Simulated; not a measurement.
The parent structure is KMgF3 in the cubic perovskite structure (space group Pm-3m, No. 221; a = 4.0541 Å). Axes: x, y, z lie along the cube axes.

Computed with PBE, spin-orbit coupling left out.

Modification: the cell is compressed by 1.20 % along z with no lateral relaxation; the atoms relax in the strained cell.

### Question
Predict the stress tensor and what it implies for the stiffness.

### Answer
Stress of the strained cell less that of the base (GPa, compression positive):
```
   0.48    0.00    0.00
   0.00    0.48    0.00
   0.00    0.00    1.55
```

Then −Δσ_ii/ε with ε = -0.0120 gives relaxed-ion elastic constants: C33 ≈ 129 GPa, C13 ≈ 40 GPa and C23 ≈ 40 GPa.

Whether these cells are dynamically stable was not tested.
